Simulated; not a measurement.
Base system: La2O3 (space group P-3m1, No. 164; a = 3.906 Å, c = 6.040 Å). Axes: x lies along a and z along c of the hexagonal cell.

Method: PBEsol, no SOC.

Base values:

* **Smallest direct gap**: 3.86 eV

One thing is altered: tensor shear ε_xz = +2.56 % (engineering shear γ = 0.0512); the atoms relax in the strained cell.

Task: What does the calculation give for the energy relative to the base, smallest direct gap, stress and largest internal atomic displacement after the change?

Result: The energy increases by 8.4 meV/atom; the smallest direct gap rises by 0.09 eV, from 3.86 eV to 3.95 eV; the stress (xx, yy, zz, yz, xz, xy; compression positive) amounts to (0.25, 0.22, 0.46, -0.11, -3.28, 1.49) GPa; the largest internal atomic displacement comes out as 0.035 Å.

No phonon test of stability was made. The base started in C2/m and relaxed to P-3m1 at this level.
